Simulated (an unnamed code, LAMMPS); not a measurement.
## Si well of 9 atomic layers along [001] in random Si0.7Ge0.3, interfaces graded over 8 layers

Cell 16.67 × 16.67 × 49.64 Å, Si506Ge142, 648 atoms. Prepared with Tersoff's 1989 multicomponent potential (SiCGe.tersoff) in LAMMPS: minimisation of the atomic positions in this fixed cell, which is under tension there (pressure −3.0 GPa). 

That structure was relaxed on in the same fixed cell (pressure −0.8 GPa at the end) with PBE, support functions at accuracy medium on the grid of 370 eV (unnamed code). Basis: localised support functions (accuracy medium) on a full density matrix. k-points: zone centre alone; occupations: Fermi-Dirac, 0.010 eV; spin polarisation not allowed. Spin-orbit coupling is left out.

What does DFT change in the classical structure?

The energy falls by 0.3 meV an atom over 3 steps; atoms move by 0.012 Å root mean square, 0.03 Å at most.
```
quantity                   classical minimum  after DFT steps
-------------------------  -----------------  ---------------
4-fold atoms (%)                       100.0            100.0
spread of bond angles (°)                0.9              1.1
```
